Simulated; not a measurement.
1T (CdI2-type) CoBr2 was calculated with revPBE (plane waves, PAW).

Settings: plane-wave cutoff 520 eV, spin-polarised with parallel moments, scalar-relativistic PAW data made under PBE.

Computed at the level's own relaxed cell.

What does this level give for the volume per atom, lattice parameter a and lattice parameter c?


volume per atom: 35.66 Å³/atom
lattice parameter a: 3.848 Å
lattice parameter c: 8.341 Å

Note: the magnetic order was assumed, not searched for or taken from measurement; for a layered or molecular solid the relaxed cell lies over 5 % above the published volume, where the minimum can be shallow; the cell comes from a level without a dispersion term, which matters for the spacing of layers, chains or molecules; the volume lies 45 % above that of the published cell.

The computed numbers hold no vibrational or temperature effects.

Computing time: roughly 50 core-minutes.
